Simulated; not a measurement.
CsCl-type BaO (model structure): properties by level of theory

| level (code) | lattice parameter a (Å) | formation enthalpy (eV/atom) |
|---|---|---|
| LDA | 3.238 | -2.608 |
| PBE | 3.340 | -2.196 |
| HSE06 | 3.309 | -2.238 |

Caveats: hybrids on metals are sensitive to the k mesh and can open a false gap (HSE06). The program's density-functional and Hartree–Fock values are scalar-relativistic unless marked +SOC, with PAW data made under PBE.

The computed numbers hold no vibrational or temperature effects.

A model structure was made by putting elements into a prototype or built by hand; it is no filed structure, need not be a known phase, and can be a saddle point held by its symmetry.

The program is a code for electronic structure.
